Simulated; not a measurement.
We consider Mn₃Si (Fm-3m, No. 225), described by r²SCAN-D4 (plane waves, PAW).

Settings: plane-wave cutoff 500 eV, 12×12×12 k mesh, Fermi–Dirac smearing 0.05 eV, collinear ferrimagnetic start (the first two Mn sites antiparallel to the third), scalar-relativistic PAW data made under PBE.

Cell (relaxed at this level):

```xyz
4
Lattice="0.0000 2.8141 2.8141 2.8141 0.0000 2.8141 2.8141 2.8141 0.0000" Properties=species:S:1:pos:R:3 pbc="T T T"
Mn     1.4070     1.4070     1.4070
Mn     4.2211     4.2211     4.2211
Mn     2.8141     2.8141     2.8141
Si     0.0000     0.0000     0.0000
```

Question: What does this level give for the magnetic moment (largest site, within a sphere)?

Answer: 
- magnetic moment (largest site, within a sphere) = 3.04 μB

The run finds no gap.

Note: the ferrimagnetic order was assumed, not searched for or taken from measurement. Real Mn₃Si orders at low temperature as an incommensurate antiferromagnet, which this four-atom cell can't hold.

Moments are spin moments.

The computed numbers hold no vibrational or temperature effects.

It cost around 3 core-minutes (rough) of CPU time.
